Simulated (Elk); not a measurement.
Worked example: self-consistent single point of HgSe (F-43m, 2 atoms in the cell) in Elk.

Method: Elk with PBE, all-electron FP-LAPW, Elk's shipped species files, default APW+lo basis.

The change in words: lattice scaled by 0.98. Reference geometry:
```yaml
crystal:
  lattice:
    - [0.00000, 3.04585, 3.04585]
    - [3.04585, 0.00000, 3.04585]
    - [3.04585, 3.04585, 0.00000]
  atoms:
    - { symbol: Hg, position: [0.00000, 0.00000, 0.00000] }
    - { symbol: Se, position: [0.75000, 0.75000, 0.75000] }
```

Reference input (self-consistent single point, DFT, PBE, all-electron FP-LAPW, Elk's shipped species files, default APW+lo basis): xctype = 20; swidth = 0.00367493 Ha; ngridk = 9 9 9; rmtscf = 0.9; maxscl = 100. This run's input differs from it in these lines:…

```diff
@@ -16,3 +16,3 @@
 scale
-  8.139975345
+  7.977176106
```

The program printed (abridged):

```
│ Self-consistent loop started │
│ Loop number : 1 │
 total energy                :     -22091.2352723
│ Loop number : 2 │
 total energy                :     -22091.5163855
RMS change in Kohn-Sham potential (target) :   0.2275840153     (  0.1000000000E-05)
Absolute change in total energy (target)   :   0.2811132486     (  0.1000000000E-03)
│ Loop number : 3 │
 total energy                :     -22091.8139182
RMS change in Kohn-Sham potential (target) :   0.2133639108     (  0.1000000000E-05)
Absolute change in total energy (target)   :   0.3678109564     (  0.1000000000E-03)
│ Loop number : 4 │
   [... lines left out ...]
Absolute change in total energy (target)   :   0.2882459150E-02 (  0.1000000000E-03)
│ Loop number : 12 │
 total energy                :     -22092.2761670
RMS change in Kohn-Sham potential (target) :   0.2423858730E-05 (  0.1000000000E-05)
Absolute change in total energy (target)   :   0.7763214962E-03 (  0.1000000000E-03)
│ Loop number : 13 │
 total energy                :     -22092.2763134
RMS change in Kohn-Sham potential (target) :   0.7676506627E-06 (  0.1000000000E-05)
Absolute change in total energy (target)   :   0.4765164704E-04 (  0.1000000000E-03)
Convergence targets achieved

│ Loop number : 14 │

Energies :
 Fermi                       :     0.179076051642
 total energy                :     -22092.2763163

Density of states at Fermi energy :   0.9973628317
 (states/Hartree/unit cell)

Estimated indirect band gap :   0.2063218315E-01
 from k-point      1 to k-point      9
Estimated direct band gap   :   0.2591735619E-01
 at k-point      2

Charges :
 core                        :    80.00000000
 valence                     :    34.00000000
 interstitial                :    3.886640801
 muffin-tins (core leakage)
  species :    1 (Hg)
   atom    1                 :    78.34050139     (  0.3525435603E-03)
  species :    2 (Se)
   atom    1                 :    31.77285780     (  0.2801892784E-03)
 total in muffin-tins        :    110.1133592
 total calculated charge     :    113.9908608
 total charge                :    114.0000000
 error                       :   0.9139203332E-02

│ Self-consistent loop stopped │
```

The run converged in 14 iterations. The count includes the last loop, which Elk runs after its targets are met. Against the reference run the free energy goes up by 66.8 meV/atom.

The starting cell comes from a database of computed structures (which also holds hypothetical and non-ambient phases and stackings), without a prior relaxation at this level. Its lattice was rescaled by a random factor within 2.5 % of one. For this run, on top of that: lattice scaled by 0.98. Spin-orbit coupling is off. Values depend on the basis (sphere radii, cutoffs, local orbitals), which need not be converged. The run gives no clean gap (levels at the Fermi energy touch, overlap or are partly filled at this smearing), which alone does not show that the compound is a metal. The log's line on a gap gives a spacing of levels on this mesh, which the program prints for metals too.
